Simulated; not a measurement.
A computed series for SrO: response to strain

The reference is SrO in the rock salt structure (space group Fm-3m, No. 225; a = 5.195 Å). Axes: x, y, z lie along the cube axes.

Strains are applied to the cell and any free atomic positions relax.

Level of theory: Kohn–Sham DFT with the PBE functional, run with PAW and 420 eV plane waves, no spin-orbit coupling.

Candidates:
(a) uniaxial strain ε_zz = +1.50 %
(b) uniaxial strain ε_zz = −1.00 %
(c) uniaxial strain ε_zz = −3.00 %
(d) uniaxial strain ε_zz = +2.50 %

Notes on the quantities. energy relative to the base: free energy F.

**Question.** Order them by energy relative to the base, lowest first.

**Answer.** (b) uniaxial strain ε_zz = −1.00 % (+0.9 meV/atom), (a) uniaxial strain ε_zz = +1.50 % (+1.8 meV/atom), (d) uniaxial strain ε_zz = +2.50 % (+4.9 meV/atom), (c) uniaxial strain ε_zz = −3.00 % (+9.0 meV/atom)

Stability against distortions was not tested.
